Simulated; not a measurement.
Starting structure for a constructed model of the (110) surface of bcc Nb, a cell of two sites (a+b, b-a) surface alloy, Sb on one Nb site of the top plane (bottom of the slab: a bare face, its two planes held).

```
CELL_PARAMETERS angstrom
      1.91155     2.70334     0.00000
     -3.82309     2.70334     0.00000
      0.00000     0.00000    28.00000
ATOMIC_POSITIONS crystal
  Nb 0.50000 0.00000 0.29231
  Nb 0.00000 0.50000 0.29231
  Nb 0.00000 0.00000 0.37592
  Nb 0.50000 0.50000 0.37592
  Nb 0.50000 0.00000 0.45953
  Nb 0.00000 0.50000 0.45953
  Nb 0.00000 0.00000 0.54315
  Nb 0.50000 0.50000 0.54315
  Nb 0.50000 0.00000 0.62676
  Nb 0.00000 0.50000 0.62676
  Sb 0.00000 0.00000 0.70769
  Nb 0.50000 0.50000 0.70769
```

All values below come from PBE (plane waves to 420 eV, PAW).

Model: 12-atom slab, 11.6 Å thick at the start, 11x8x1 mesh, Fermi-Dirac 0.1 eV, dipole correction, 4 atoms held, the rest relaxed; held to the start's symmetry, so lower structures may exist; no spin, no spin-orbit, no U. Held atoms (counted from 1): 1, 2, 3, 4.

Which atoms move most when this structure relaxes, how far, and what energy is gained?

the energy falls by 0.16 eV. It is one candidate, not shown to be the stable structure of the face. Moves over a fifth of the largest (Å, atoms counted from 1):

```csv
atom,Δx,Δy,Δz
Sb11,0.00,0.00,0.16
Nb12,0.00,0.00,-0.09
Nb9,0.00,0.00,-0.07
```

Path of the relaxation:

```tsv
step	E − E_final (eV)	largest force component (eV/Å)
1	0.158	1.353
2	0.117	1.038
3	0.014	0.450
4	0.000	0.034
5	0.000	0.034
6	0.000	0.009
```
